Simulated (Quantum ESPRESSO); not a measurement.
Worked example: self-consistent single point of SrMn2As2 (P-3m1, 5 atoms in the cell) in Quantum ESPRESSO.

Method: PBEsol, GBRV 1.5 ultrasoft (PBESOL) pseudopotentials (plane waves; Quantum ESPRESSO).

The change in words: lattice scaled by 0.98. Reference geometry:
```
CELL_PARAMETERS angstrom
      4.07631     0.00000     0.00000
     -2.03816     3.53019     0.00000
      0.00000     0.00000     7.35147
ATOMIC_POSITIONS crystal
  Sr 0.00000 0.00000 0.00000
  Mn 0.66667 0.33333 0.38768
  Mn 0.33333 0.66667 0.61232
  As 0.66667 0.33333 0.71796
  As 0.33333 0.66667 0.28204
```
Moments meant for the start (each program seeds them in its own way; μB, in the order of the atoms Sr Mn Mn As As): 0.0 4.0 4.0 0.0 0.0.

Reference input (self-consistent single point, DFT, PBEsol, plane waves, GBRV 1.5 ultrasoft (PBESOL) pseudopotentials): ecutwfc = 50 Ry; ecutrho = 400 Ry; occupations = smearing; smearing = fd; degauss = 0.0073499 Ry; nspin = 2; potentials = {Sr: sr_pbesol_v1.uspp.F.UPF, Mn: mn_pbesol_v1.5.uspp.F.UPF, As: as_pbesol_v1.uspp.F.UPF}; K_POINTS = automatic 5 5 3 0 0 0; conv_thr = 1e-11 Ry; mixing_beta = 0.4. This run's input differs from it in these lines:

```diff
@@ -29,5 +29,5 @@
 CELL_PARAMETERS {bohr}
-   7.703109484     0.000000000     0.000000000
-  -3.851554742     6.671088501     0.000000000
-   0.000000000     0.000000000    13.892264913
+   7.549047222     0.000000000     0.000000000
+  -3.774523611     6.537666668     0.000000000
+   0.000000000     0.000000000    13.614420371
 ATOMIC_POSITIONS {crystal}
```

Log, with long lists cut:

```
     Self-consistent Calculation

     iteration #  1     ecut=    50.00 Ry     beta= 0.40

     negative rho (up, down):  3.237E-02 3.239E-02

     total energy              =    -571.94047334 Ry
     estimated scf accuracy    <       1.29592412 Ry

     total magnetization       =     6.11 Bohr mag/cell
     absolute magnetization    =     6.42 Bohr mag/cell

     iteration #  2     ecut=    50.00 Ry     beta= 0.40

     negative rho (up, down):  3.239E-02 3.242E-02

     total energy              =    -571.91299352 Ry
     estimated scf accuracy    <       2.32278777 Ry

     total magnetization       =     4.90 Bohr mag/cell
   [... lines left out ...]
     estimated scf accuracy    <          1.8E-10 Ry

     total magnetization       =     5.12 Bohr mag/cell
     absolute magnetization    =     5.72 Bohr mag/cell

     iteration # 21     ecut=    50.00 Ry     beta= 0.40

     negative rho (up, down):  3.294E-02 3.302E-02

     Magnetic moment per site  (integrated on atomic sphere of radius R)
     atom   1 (R=0.317)  charge=  8.1113  magn= -0.0022
     atom   2 (R=0.246)  charge= 13.0414  magn=  2.4548
     atom   3 (R=0.246)  charge= 13.0414  magn=  2.4548
     atom   4 (R=0.246)  charge=  2.6000  magn= -0.0878
     atom   5 (R=0.246)  charge=  2.6000  magn= -0.0878
     End of self-consistent calculation

     the Fermi energy is    10.2192 ev

!    total energy              =    -572.33964418 Ry
     estimated scf accuracy    <          5.4E-12 Ry
     smearing contrib. (-TS)   =      -0.00967383 Ry
     internal energy E=F+TS    =    -572.32997035 Ry

     total magnetization       =     5.12 Bohr mag/cell
     absolute magnetization    =     5.72 Bohr mag/cell

     convergence has been achieved in  21 iterations

     negative rho (up, down):  3.294E-02 3.302E-02

     Forces acting on atoms (cartesian axes, Ry/au):

     atom    1 type  1   force =    -0.00000000   -0.00000000    0.00000000
     atom    2 type  2   force =     0.00000000    0.00000000    0.00252547
     atom    3 type  2   force =    -0.00000000   -0.00000000   -0.00252547
   [... lines left out ...]
     Total force =     0.006468     Total SCF correction =     0.000002
   [... lines left out ...]

     negative rho (up, down):  3.294E-02 3.302E-02
          total   stress  (Ry/bohr**3)                   (kbar)     P=       -6.00
  -0.00005356   0.00000000   0.00000000           -7.88        0.00        0.00
   0.00000000  -0.00005356   0.00000000            0.00       -7.88        0.00
   0.00000000   0.00000000  -0.00001521            0.00        0.00       -2.24

   JOB DONE.
```

The run converged in 21 iterations. Against the reference run the free energy goes down by 17.0 meV/atom, the pressure goes from -3.63 to -0.60 GPa, the largest force goes from 0.159 to 0.098 eV/Å and the size of the net moment goes from 1.17 to 1.02 μB/atom.

The starting cell comes from a database of computed structures (which also holds hypothetical and non-ambient phases and stackings), without a prior relaxation at this level. For this run, on top of that: lattice scaled by 0.98. Both runs are ferromagnetic, with the two Mn moments parallel as in the typed start. SrMn2As2 is really an antiferromagnet with neighbouring Mn moments opposed, an order not run here, so the net moment and the changes in energy, pressure and forces belong to the ferromagnetic state, not to the ground state.

Cost on one core of a shared machine: roughly 2 min.
